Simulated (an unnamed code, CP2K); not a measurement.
A CP2K input for a self-consistent single point of TaGaNi6 (P4/mmm, 8 atoms in the cell) (DFT PBEsol, GPW, DZVP-MOLOPT-SR-GTH basis, GTH-PBE potentials (GTH_POTENTIALS)):

```
&GLOBAL
  PROJECT tagani6
  RUN_TYPE ENERGY_FORCE
  PRINT_LEVEL LOW
&END GLOBAL
&FORCE_EVAL
  METHOD Quickstep
  STRESS_TENSOR ANALYTICAL
  &DFT
    BASIS_SET_FILE_NAME BASIS_MOLOPT
    POTENTIAL_FILE_NAME GTH_POTENTIALS
    &QS
      METHOD GPW
      EPS_DEFAULT 1E-10
    &END QS
    &MGRID
      CUTOFF 600
      REL_CUTOFF 40
      NGRIDS 5
    &END MGRID
    &SCF
      SCF_GUESS ATOMIC
      EPS_SCF 1E-6
      MAX_SCF 100
      ADDED_MOS 22
      &DIAGONALIZATION
        ALGORITHM STANDARD
      &END DIAGONALIZATION
      &MIXING
        METHOD BROYDEN_MIXING
        ALPHA 0.3
        NBUFFER 8
        BETA 1.5
      &END MIXING
      &SMEAR ON
        METHOD GAUSSIAN
        SIGMA [eV] 0.136
      &END SMEAR
    &END SCF
    &KPOINTS
      SCHEME MONKHORST-PACK 6 6 3
      GAMMA_CENTERED T
    &END KPOINTS
    &XC
      &XC_FUNCTIONAL
        &PBE
          PARAMETRIZATION PBESOL
        &END PBE
      &END XC_FUNCTIONAL
    &END XC
    &PRINT
      &MO
        EIGENVALUES T
        OCCUPATION_NUMBERS T
        NDIGITS 8
        FILENAME mo
        &EACH
          QS_SCF 0
        &END EACH
        ADD_LAST NUMERIC
      &END MO
      &MULLIKEN OFF
      &END MULLIKEN
    &END PRINT
  &END DFT
  &SUBSYS
    &CELL
      ABC 3.58288200 3.58288200 7.10496700
      ALPHA_BETA_GAMMA 90.00000000 90.00000000 90.00000000
      PERIODIC XYZ
    &END CELL
    &COORD
      SCALED
      Ta       0.00000000     0.00000000     0.50000000
      Ga       0.00000000     0.00000000     0.00000000
      Ni       0.50000000     0.50000000     0.00000000
      Ni       0.50000000     0.50000000     0.50000000
      Ni       0.50000000     0.00000000     0.24671000
      Ni       0.50000000     0.00000000     0.75329000
      Ni       0.00000000     0.50000000     0.24671000
      Ni       0.00000000     0.50000000     0.75329000
    &END COORD
    &KIND Ta
      BASIS_SET DZVP-MOLOPT-SR-GTH-q13
      POTENTIAL GTH-PBE-q13
    &END KIND
    &KIND Ga
      BASIS_SET DZVP-MOLOPT-SR-GTH-q13
      POTENTIAL GTH-PBE-q13
    &END KIND
    &KIND Ni
      BASIS_SET DZVP-MOLOPT-SR-GTH-q18
      POTENTIAL GTH-PBE-q18
    &END KIND
  &END SUBSYS
  &PRINT
    &FORCES ON
    &END FORCES
    &STRESS_TENSOR ON
    &END STRESS_TENSOR
  &END PRINT
&END FORCE_EVAL
```

Give the unnamed-code input for the same structure, mesh, smearing and functional.

This is the input that was run; spellings and numerical settings could be chosen otherwise.

Unnamed-code input:
```yaml
crystal:
  lattice:
    - [3.58288200, 0.00000000, 0.00000000]
    - [0.00000000, 3.58288200, 0.00000000]
    - [0.00000000, 0.00000000, 7.10496700]
  atoms:
    - { symbol: Ta, position: [0.00000000, 0.00000000, 0.50000000] }
    - { symbol: Ga, position: [0.00000000, 0.00000000, 0.00000000] }
    - { symbol: Ni, position: [0.50000000, 0.50000000, 0.00000000] }
    - { symbol: Ni, position: [0.50000000, 0.50000000, 0.50000000] }
    - { symbol: Ni, position: [0.50000000, 0.00000000, 0.24671000] }
    - { symbol: Ni, position: [0.50000000, 0.00000000, 0.75329000] }
    - { symbol: Ni, position: [0.00000000, 0.50000000, 0.24671000] }
    - { symbol: Ni, position: [0.00000000, 0.50000000, 0.75329000] }
basis:
  ecutwfc: 420.0
kpoints:
  mp_grid: { grid: [6, 6, 3] }
hamiltonian:
  xc: pbesol
  pseudopotentials: { paw: { folder: ./paw }, kind: paw }
scf:
  occupations: { method: gaussian, width: 0.136 }
output:
  forces: true
  eigenvalues: true
  stress: true
```

Basis, cutoffs, solver keys and any potentials are the target program's own. This input uses DFT, PBEsol, plane waves, PAW files made with PBE.

The starting cell comes from a database of computed structures (which also holds hypothetical and non-ambient phases and stackings), without a prior relaxation at this level. Its lattice was rescaled by a random factor within 2.5 % of one. For this run, on top of that: lattice scaled by 0.98.
